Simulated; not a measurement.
Response to strain in AlV4C3

Take AlV₄C₃ (space group P6_3/mmc, No. 194; a cell from a computed database, its experimental status unchecked) as the base.

```yaml
crystal:
  lattice:
    - [2.89065, 0.00000, 0.00000]
    - [-1.44533, 2.50338, 0.00000]
    - [0.00000, 0.00000, 22.57372]
  atoms:
    - { symbol: Al, position: [0.33333, 0.66667, 0.25000] }
    - { symbol: Al, position: [0.66667, 0.33333, 0.75000] }
    - { symbol: V, position: [0.00000, 0.00000, 0.84558] }
    - { symbol: V, position: [0.00000, 0.00000, 0.15442] }
    - { symbol: V, position: [0.00000, 0.00000, 0.34558] }
    - { symbol: V, position: [0.00000, 0.00000, 0.65442] }
    - { symbol: V, position: [0.66667, 0.33333, 0.94564] }
    - { symbol: V, position: [0.33333, 0.66667, 0.05436] }
    - { symbol: V, position: [0.33333, 0.66667, 0.44564] }
    - { symbol: V, position: [0.66667, 0.33333, 0.55436] }
    - { symbol: C, position: [0.66667, 0.33333, 0.39244] }
    - { symbol: C, position: [0.33333, 0.66667, 0.60756] }
    - { symbol: C, position: [0.33333, 0.66667, 0.89244] }
    - { symbol: C, position: [0.66667, 0.33333, 0.10756] }
    - { symbol: C, position: [0.00000, 0.00000, 0.50000] }
    - { symbol: C, position: [0.00000, 0.00000, 0.00000] }
```

Cartesian axes are those of the cell as printed.

Strains are applied to the cell and any free atomic positions relax; under stress the whole cell relaxes.

Method: PBEsol, PAW, 420 eV (no spin-orbit coupling).

Candidates:
(a) isotropic strain −0.83 %
(b) uniaxial stress, 3 GPa compression along z
(c) strain tensor (xx, yy, zz, yz, xz, xy) = (−1.87, +0.23, −2.11, +0.23, +0.39, −1.12) %

Notes on the quantities. energy relative to the base: free energy F.

Q: Order them by energy relative to the base, highest first.

A: (c) strain tensor (xx, yy, zz, yz, xz, xy) = (−1.87, +0.23, −2.11, +0.23, +0.39, −1.12) % (+18 meV/atom), (a) isotropic strain −0.83 % (+4.8 meV/atom), (b) uniaxial stress, 3 GPa compression along z (+0.8 meV/atom)

Without a gap, meshes like the base's 15×15×2 leave anisotropic stresses uncertain by several tenths of a GPa, and small strain energies with them. Beyond what the load breaks, stability against distortions was not tested. Seeded moments were not kept for the base. The final runs are not spin-polarised.
